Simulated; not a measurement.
Start of a relaxation of (InSb)7/(CdTe)7 zinc blende (110) superlattice on InSb (the substrate's cell is 0.3 % off cubic on its mesh, so the two in-plane strains differ):

```
CELL_PARAMETERS angstrom
      4.69647     0.00000     0.00000
      0.00000     6.62475     0.00000
      0.00000     0.00000    32.83314
ATOMIC_POSITIONS crystal
  In 0.00000 0.00000 0.00000
  Sb 0.50000 0.25000 0.00000
  In 0.50000 0.50000 0.07152
  Sb 0.00000 0.75000 0.07152
  In 0.00000 0.00000 0.14304
  Sb 0.50000 0.25000 0.14304
  In 0.50000 0.50000 0.21456
  Sb 0.00000 0.75000 0.21456
  In 0.00000 0.00000 0.28608
  Sb 0.50000 0.25000 0.28608
  In 0.50000 0.50000 0.35760
  Sb 0.00000 0.75000 0.35760
  In 0.00000 0.00000 0.42912
  Sb 0.50000 0.25000 0.42912
  Cd 0.50000 0.50000 0.50055
  Te 0.00000 0.75000 0.50055
  Cd 0.00000 0.00000 0.57189
  Te 0.50000 0.25000 0.57189
  Cd 0.50000 0.50000 0.64322
  Te 0.00000 0.75000 0.64322
  Cd 0.00000 0.00000 0.71456
  Te 0.50000 0.25000 0.71456
  Cd 0.50000 0.50000 0.78590
  Te 0.00000 0.75000 0.78590
  Cd 0.00000 0.00000 0.85723
  Te 0.50000 0.25000 0.85723
  Cd 0.50000 0.50000 0.92857
  Te 0.00000 0.75000 0.92857
```

These are PBE (plane waves to 420 eV, PAW) values and carry that method's errors. Spin–orbit coupling is left out. Its k-point mesh 7×5×1, Fermi–Dirac width 0.01 eV.

Held fixed: cell quantities a, b, angles; free forces relaxed under 0.02 eV/Å.

Problem. What does it relax into, and how much energy is released?

Solution. The energy falls by 0.063 eV, and the end has space group Pmm2, which the start had and the run cannot lower.

```
CELL_PARAMETERS angstrom
      4.69647     0.00000     0.00000
      0.00000     6.62475     0.00000
      0.00000     0.00000    32.82561
ATOMIC_POSITIONS crystal
  In 0.00000 0.00052 0.00233
  Sb 0.50000 0.24589 0.99870
  In 0.50000 0.48497 0.07113
  Sb 0.00000 0.73588 0.07148
  In 0.00000 0.98792 0.14283
  Sb 0.50000 0.23871 0.14308
  In 0.50000 0.48816 0.21456
  Sb 0.00000 0.73889 0.21456
  In 0.00000 0.98792 0.28629
  Sb 0.50000 0.23871 0.28605
  In 0.50000 0.48497 0.35799
  Sb 0.00000 0.73588 0.35764
  In 0.00000 0.00052 0.42679
  Sb 0.50000 0.24589 0.43042
  Cd 0.50000 0.50229 0.49922
  Te 0.00000 0.75819 0.50093
  Cd 0.00000 0.01359 0.57223
  Te 0.50000 0.26203 0.57226
  Cd 0.50000 0.51106 0.64356
  Te 0.00000 0.76040 0.64316
  Cd 0.00000 0.01036 0.71456
  Te 0.50000 0.25969 0.71456
  Cd 0.50000 0.51106 0.78557
  Te 0.00000 0.76040 0.78596
  Cd 0.00000 0.01359 0.85689
  Te 0.50000 0.26203 0.85687
  Cd 0.50000 0.50229 0.92990
  Te 0.00000 0.75819 0.92819
```
